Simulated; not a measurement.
## TlBiS2: response to strain

Consider TlBiS₂ (space group R-3m, No. 166; a = 4.1572 Å, c = 22.3342 Å (hexagonal axes)). Axes: x lies along a and z along c of the hexagonal cell.

Strains are applied to the cell and any free atomic positions relax.

Method: PBE (plane waves to 420 eV, PAW, no spin-orbit coupling).

Notes on the quantities. energy relative to the base: free energy F.

| uniaxial strain ε_xx (%) | energy relative to the base (meV/atom) |
|---|---|
| 0 | 0.0 |
| 0.6 | 0.2 |
| 1.2 | 0.9 |
| 1.8 | 2.1 |
| 2.4 | ? |
| 3 | 5.7 |

Problem. Fit ΔE = Aε² + Bε³ (ε in %) to the rows shown and predict the withheld row.

Solution. Least squares on the printed values gives A = 0.650 and B = -0.0055 meV/atom (largest residual 0.0 meV/atom); this predicts 3.7 meV/atom, and the run gives 3.7 meV/atom, in agreement.

No phonon test of stability was made.

The program is a quantum-chemistry and plane-wave code.
